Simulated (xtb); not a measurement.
xtb 6.7.1, GFN2-xTB: Cu(OH)(hfac)(NH3)2, charge 0, multiplicity 2, 25 atoms. The geometry is a generated start, not checked to be a minimum at this level.

```yaml
method: GFN2-xTB
"--acc": 1 (default)
"--etemp (K)": 300 (default)
detailed input (--input): "none: ANC optimiser, Lindh (1995) Hessian, microcycle=20, maxdispl=1.0, hlow=0.01 (default)"
basis_functions: 82
valence_electrons: 109
```

```xyz
25

Cu     1.3516     0.1235    -0.6815
O      1.8621     1.9211    -0.8736
H      1.2736     2.3996    -1.4619
F     -0.1777    -0.0318     3.6071
C     -1.1214    -0.5742     2.8199
F     -2.2871    -0.0324     3.1818
F     -1.1834    -1.8777     3.1378
C     -0.7560    -0.3821     1.3299
C     -1.6677     0.3183     0.5381
C     -1.4053     0.6185    -0.7957
C     -2.5380     1.4029    -1.4960
F     -2.3008     1.5913    -2.7932
F     -3.7142     0.7613    -1.4002
F     -2.7189     2.6135    -0.9455
O     -0.4067     0.3620    -1.5010
O      0.3348    -0.8796     0.9959
H     -2.5908     0.6640     0.9715
N      2.9981    -0.1398     0.4064
H      2.7074    -0.5389     1.2907
H      3.2951     0.8232     0.5232
H      3.7332    -0.6878    -0.0188
N      1.3674    -1.8867    -1.6043
H      1.1195    -2.5507    -0.8794
H      2.2136    -2.1829    -2.0734
H      0.6117    -1.8344    -2.2776
```

Charge 0 and multiplicity 2 are set for this test and not shown to be the ground state. GFN-xTB has no spin term: --uhf 1 sets the occupations alone.

The structure is relaxed from this start with --opt LEVEL for the levels crude, sloppy, loose, lax, normal, tight, vtight, extreme, once each. Up to the end of the extreme run atoms move by at most 2.4 Å along an axis.

**Question.** Which level is enough to come within 1 meV of the tightest end point?

**Answer.** tight: 114 cycles against 152, ending 0.43 meV above.

```
level    cycles  energy above the extreme run (meV)  gradient norm (eV/Å)
-------  ------  ----------------------------------  --------------------
crude         1                                 170                  0.14
sloppy        1                                 170                  0.14
loose         1                                 170                  0.14
lax           4                                 160                  0.10
normal       96                                 2.3                 0.046
tight       114                                0.43                 0.013
vtight      147                               0.013                0.0027
extreme     152                                   —                0.0015
```
